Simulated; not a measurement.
NiAs-type NiAs was calculated with PBEsol (plane waves, PAW).

Numerical settings: plane-wave cutoff 520 eV, 18×18×12 k mesh (along the axes of the cell as run), Fermi–Dirac smearing 0.05 eV, no spin polarisation, scalar-relativistic PAW data made under PBE.

Properties against volume:

Shape and atoms are relaxed at each volume.

```tsv
V (Å³/atom)	P (GPa)	c (Å)	a (Å)
13.310	6.94	4.882	3.549
13.588	3.27	4.913	3.574
13.865	0.00	4.946	3.598
14.142	-2.90	4.976	3.623
14.420	-5.49	5.007	3.647
```

Note: the bulk modulus comes from volumes at which shape and atoms were relaxed.
